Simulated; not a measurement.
zinc-blende AlP, cell Al32P32, fixed volume of 20.89 Å³/atom; nuclei sampled by path-integral MD with a finite ring of beads (0.9 ps or more). Level of theory: PBE (plane waves, PAW). One k-point. By the program's own estimate these rings hold the quantum spread of harmonic modes up to 540 cm⁻¹ to 2.1 % at the worst; if the kinetic energy errs by twice that share (a guess), it is low by up to some 3.4 meV.

| T (K) | beads | 3k_BT/2 (meV) | quantum kinetic energy (meV/atom) | its block error (meV) |
|---|---|---|---|---|
| 100 | 9 | 12.9 | ? | 0.05 |
| 300 | 5 | 38.8 | 46.0 | 0.06 |
| 600 | 4 | 77.6 | 81.3 | 0.02 |

**Question.** Use an Einstein model of the phonons, K = (3/4)ħω coth(ħω/2k_BT), fixed at the 300 K row, to predict the withheld kinetic energy.

**Answer.** K = 46.0 meV at 300 K needs ħω = 39 meV. At 100 K this gives 30.1 meV; the path-integral run gave 29.3 meV, 0.8 meV below the model. That is within the block and bead errors together.
